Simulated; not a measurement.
One pseudomorphic plane of X on fcc Au (111), continuing the host's stacking (six planes of the host, 1x1 cell of 7.48 Å², clean work function 5.20 eV). ΔE counts an X atom from its bulk element. E_seg is the energy of the plane on top less that of the same plane lying second, under one plane of the host, at equal numbers of atoms (made equal with bulk Au); a negative value keeps X outside. χ is Pauling's electronegativity. These are constructed structures, held to the host's lattice; rows with a moment ran spin-polarised from parallel moments in the plane, the only order that a 1x1 cell holds, and a change of moment is part of their E_seg.

Calculation: PBE (plane waves to 420 eV, PAW).

| X | χ | ΔE (eV) | Δφ (eV) | E_seg (eV) | moment of the cell, X on top / second (μB) |
|---|---|---|---|---|---|
| Hf | 1.30 | 0.45 | -0.81 | 0.97 | – |
| Zr | 1.33 | 0.28 | -0.82 | 0.92 | – |
| Al | 1.61 | -0.21 | -0.86 | 0.40 | – |
| V | 1.63 | 1.25 | -0.73 | 0.91 | 2.0 / 0.6 |
| Zn | 1.65 | -0.07 | -0.71 | 0.31 | – |
| Ga | 1.81 | -0.26 | -0.90 | -0.07 | – |
| Si | 1.90 | 0.40 | -0.49 | -0.07 | – |
| Cu | 1.90 | 0.46 | -0.77 | 0.48 | – |
| Ag | 1.93 | -0.01 | -0.66 | 0.13 | – |
| Sn | 1.96 | 0.07 | -1.58 | -0.19 | – |
| Ge | 2.01 | -0.01 | -1.06 | -0.23 | – |
| Mo | 2.16 | 1.62 | 0.00 | 0.82 | – |
| Pd | 2.20 | 0.25 | -0.05 | 0.37 | – |
| Rh | 2.28 | 1.11 | 0.09 | 0.54 | – |

Work function. Over these 14 rows Δφ correlates with χ at r = 0.48. It runs from -1.58 eV (Sn) to 0.09 eV (Rh), that is from 3.62 to 5.29 eV in all.

Place. E_seg is below −0.05 eV, so that the full plane is lower on top, for Ga, Si, Sn, Ge; above 0.05 eV, so that it is lower under one plane of the host, for Hf, Zr, Al, V, Zn, Cu, Ag, Mo, Pd, Rh.

ΔE is negative for Al, Zn, Ga, Ag, Ge: there the strained plane on this host is lower than the bare face and X's own bulk. Alloying within the plane, relief of strain and larger cells were not tried.
